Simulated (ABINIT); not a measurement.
```yaml
crystal:
  lattice:
    - [4.07579, 0.00000, 0.00000]
    - [0.00000, 4.07579, 0.00000]
    - [0.00000, 0.00000, 4.07579]
  atoms:
    - { symbol: Sc, position: [0.00000, 0.00000, 0.00000] }
    - { symbol: Bi, position: [0.50000, 0.50000, 0.50000] }
    - { symbol: O, position: [0.50000, 0.00000, 0.00000] }
    - { symbol: O, position: [0.00000, 0.50000, 0.00000] }
    - { symbol: O, position: [0.00000, 0.00000, 0.50000] }
```

Method: LDA (PW92), norm-conserving pseudopotentials (PseudoDojo nc-sr-04 LDA standard) (plane waves; ABINIT).

The set-up and first iterations of an ABINIT log for ScBiO3 (Pm-3m, 5 atoms in the cell):

```
 DATASET    1 : space group Pm -3 m (#221); Bravais cP (primitive cubic)

 DATASET    2 : space group Pm -3 m (#221); Bravais cP (primitive cubic)

 -outvars: echo values of preprocessed input variables --------
            acell      7.7021268752E+00  7.7021268752E+00  7.7021268752E+00 Bohr
             ecut      4.20000000E+01 Hartree
           enunit           2
           getden1          0
           getden2          1
             iscf1          7
             iscf2         -2
              ixc       -1012
           jdtset        1    2
           kptopt1          1
           kptopt2         -5
         kptrlatt        6    0    0      0    6    0      0    0    6
          kptrlen1     4.62127613E+01
          kptrlen2     3.00000000E+01
            natom           5
            nband1         28
            nband2         32
           nbdbuf1          0
           nbdbuf2          2
           ndtset           2
   [... lines left out ...]
                       5.0000000000E-01  0.0000000000E+00  0.0000000000E+00
                       0.0000000000E+00  5.0000000000E-01  0.0000000000E+00
                       0.0000000000E+00  0.0000000000E+00  5.0000000000E-01
            znucl       21.00000   83.00000    8.00000

== DATASET  1 ==================================================================

 Real(R)+Recip(G) space primitive vectors, cartesian coordinates (Bohr,Bohr^-1):
 R(1)=  7.7021269  0.0000000  0.0000000  G(1)=  0.1298343  0.0000000  0.0000000
 R(2)=  0.0000000  7.7021269  0.0000000  G(2)=  0.0000000  0.1298343  0.0000000
 R(3)=  0.0000000  0.0000000  7.7021269  G(3)=  0.0000000  0.0000000  0.1298343
 Unit cell volume ucvol=  4.5691141E+02 bohr^3
 Angles (23,13,12)=  9.00000000E+01  9.00000000E+01  9.00000000E+01 degrees

 getcut: wavevector=  0.0000  0.0000  0.0000  ngfft=  48  48  48
         ecut(hartree)=     42.000   => boxcut(ratio)=   2.13619

12 -1012 2 -1 1622                            pspcod,pspxc,lmax,lloc,mmax
     nproj     2     2     2     0

12 -1012 3 -1 1456                            pspcod,pspxc,lmax,lloc,mmax
     nproj     2     2     2     2

12 -1012 2 -1 926                             pspcod,pspxc,lmax,lloc,mmax
     nproj     2     2     1     0

   3.31697075E+03                                ecore*ucvol(ha*bohr**3)

_setup2: Arith. and geom. avg. npw (full set) are    5939.773    5939.756
--- !BeginCycle
solver: {iscf: 7, nstep: 100, nline: 4, wfoptalg: 0, }
tolerances: {tolvrs: 1.00E-10, }
...

     iter   Etot(hartree)      deltaE(h)  residm     vres2
 ETOT  1  -179.02890055699    -1.790E+02 1.362E-01 3.767E+03
 ETOT  2  -177.95262422378     1.076E+00 5.149E-02 6.131E+03
 ETOT  3  -179.61568892209    -1.663E+00 1.832E-02 4.805E+02
 ETOT  4  -179.70580386591    -9.011E-02 1.816E-01 1.100E+01
 ETOT  5  -179.70511358025     6.903E-04 2.215E-02 1.472E+01
```

**Question.** Will this run converge, and how will it end?

**Answer.** The self-consistent stage converges at step 14, so its energy and stress are usable. The band-structure stage at fixed density then stops at its limit of 100 iterations with a largest residual of 1.897E-12, slightly above the threshold of 1.000E-12. It is formally unconverged, but so small a miss hardly matters for the bands. The log goes on:

```
   [... 5 lines left out ...]
 ETOT 11  -179.70758839848    -7.085E-10 2.303E-03 4.920E-07
 ETOT 12  -179.70758839861    -1.317E-10 3.563E-03 5.173E-09
 ETOT 13  -179.70758839860     4.718E-12 2.631E-03 5.503E-09
 ETOT 14  -179.70758839861    -9.265E-12 3.178E-03 5.552E-11
 At SCF step   14       vres2   =  5.55E-11 < tolvrs=  1.00E-10 =>converged.

 Cartesian components of stress tensor (hartree/bohr^3)
  sigma(1 1)=  3.58554078E-04  sigma(3 2)=  0.00000000E+00
  sigma(2 2)=  3.58554078E-04  sigma(3 1)=  0.00000000E+00
  sigma(3 3)=  3.58554078E-04  sigma(2 1)=  0.00000000E+00

 ----iterations are completed or convergence reached----

 reduced coordinates (array xred) for    5 atoms
       0.000000000000      0.000000000000      0.000000000000
       0.500000000000      0.500000000000      0.500000000000
       0.500000000000      0.000000000000      0.000000000000
       0.000000000000      0.500000000000      0.000000000000
       0.000000000000      0.000000000000      0.500000000000
 cartesian forces (eV/Angstrom) at end:
    1     -0.00000000000000    -0.00000000000000    -0.00000000000000
    2     -0.00000000000000    -0.00000000000000    -0.00000000000000
   [... lines left out ...]
 Fermi (or HOMO) energy (hartree) =   0.18660   Average Vxc (hartree)=  -0.43441
 Fermi (or HOMO) energy (eV) =   5.07768   Average Vxc (eV)= -11.82100
total_energy        : -1.79707588398614E+02
-Cartesian components of stress tensor (GPa)         [Pressure= -1.0549E+01 GPa]
 Unit cell volume ucvol=  4.5691141E+02 bohr^3
 scprqt:  WARNING -
   [... lines left out ...]
  maximum residual=  1.897E-12 exceeds tolwfr=  1.000E-12

 ----iterations are completed or convergence reached----

 reduced coordinates (array xred) for    5 atoms
       0.000000000000      0.000000000000      0.000000000000
       0.500000000000      0.500000000000      0.500000000000
       0.500000000000      0.000000000000      0.000000000000
       0.000000000000      0.500000000000      0.000000000000
       0.000000000000      0.000000000000      0.500000000000

 Calculation completed.
```

The starting cell comes from a database of computed structures (which also holds hypothetical and non-ambient phases and stackings), without a prior relaxation at this level.

The run was DFT, LDA (PW92), plane waves, norm-conserving pseudopotentials (PseudoDojo nc-sr-04 LDA standard). Main settings of its input:

```
key                                    value
----------  --------------------------------
pseudos              [Sc.upf, Bi.upf, O.upf]
ecut                                   84 Ry
occopt                                     7
tsmear                               0.02 eV
ngkpt                                  6 6 6
nshiftk                                    1
shiftk                                 0 0 0
potentials  PseudoDojo nc-sr-04 LDA standard
nband                                     28
kptopt                                     1
nstep                                    100
tolvrs1                                1e-10
```
